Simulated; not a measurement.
Start of a relaxation of an H-capped GaAs nanowire along [111], 14 atoms a period besides the caps:

```
CELL_PARAMETERS angstrom
     19.00000     0.00000     0.00000
      0.00000    18.00000     0.00000
      0.00000     0.00000     9.95929
ATOMIC_POSITIONS crystal
  Ga 0.37571 0.50000 0.33333
  As 0.37571 0.50000 0.58333
  Ga 0.43748 0.38706 0.66667
  As 0.43748 0.38706 0.91667
  Ga 0.43748 0.61294 0.66667
  As 0.43748 0.61294 0.91667
  Ga 0.49926 0.50000 0.00000
  As 0.49926 0.50000 0.25000
  Ga 0.56103 0.38706 0.33333
  As 0.56103 0.38706 0.58333
  Ga 0.56103 0.61294 0.33333
  As 0.56103 0.61294 0.58333
  Ga 0.62280 0.50000 0.66667
  As 0.62280 0.50000 0.91667
  H  0.33700 0.42924 0.28112
  H  0.33700 0.57076 0.28112
  H  0.29979 0.50000 0.63454
  H  0.39878 0.31630 0.61445
  H  0.36156 0.38706 0.96788
  H  0.47544 0.31766 0.96788
  H  0.39878 0.68370 0.61445
  H  0.36156 0.61294 0.96788
  H  0.47544 0.68234 0.96788
  H  0.52233 0.31630 0.28112
  H  0.63844 0.38706 0.28112
  H  0.59899 0.31766 0.63454
  H  0.52233 0.68370 0.28112
  H  0.63844 0.61294 0.28112
  H  0.59899 0.68234 0.63454
  H  0.70021 0.50000 0.61445
  H  0.66077 0.43060 0.96788
  H  0.66077 0.56940 0.96788
```

Calculation: PBE (plane waves to 420 eV, PAW). Mesh 1×1×4. No spin polarisation. Isolated but for its images some 11 Å away. An idealised model, cut from the bulk lattice. Values not marked SOC lack spin–orbit coupling. Fermi–Dirac width 0.02 eV. Atoms and the period are free.

**Question.** What does it relax into, and how much energy is released?

**Answer.** The free energy falls by 1.291 eV a period.

```
CELL_PARAMETERS angstrom
     19.00000     0.00000     0.00000
      0.00000    18.00000     0.00000
      0.00000     0.00000     9.97014
ATOMIC_POSITIONS crystal
  Ga 0.36980 0.50000 0.32145
  As 0.38146 0.50000 0.57556
  Ga 0.43580 0.38399 0.65625
  As 0.44164 0.39468 0.91014
  Ga 0.43580 0.61601 0.65625
  As 0.44164 0.60532 0.91014
  Ga 0.49924 0.50000 0.03255
  As 0.49926 0.50000 0.27333
  Ga 0.56399 0.38167 0.32145
  As 0.55815 0.39232 0.57556
  Ga 0.56399 0.61833 0.32145
  As 0.55815 0.60768 0.57556
  Ga 0.62616 0.50000 0.65625
  As 0.61445 0.50000 0.91014
  H  0.33702 0.42332 0.28136
  H  0.33702 0.57668 0.28136
  H  0.30823 0.50000 0.63794
  H  0.39566 0.31059 0.62306
  H  0.36859 0.38714 0.97060
  H  0.47197 0.32413 0.97061
  H  0.39566 0.68941 0.62306
  H  0.36859 0.61286 0.97060
  H  0.47197 0.67587 0.97061
  H  0.51749 0.31335 0.28136
  H  0.64330 0.39003 0.28139
  H  0.59477 0.32538 0.63795
  H  0.51749 0.68665 0.28136
  H  0.64330 0.60997 0.28139
  H  0.59477 0.67462 0.63795
  H  0.70645 0.50000 0.62307
  H  0.65717 0.43700 0.97061
  H  0.65717 0.56300 0.97061
```
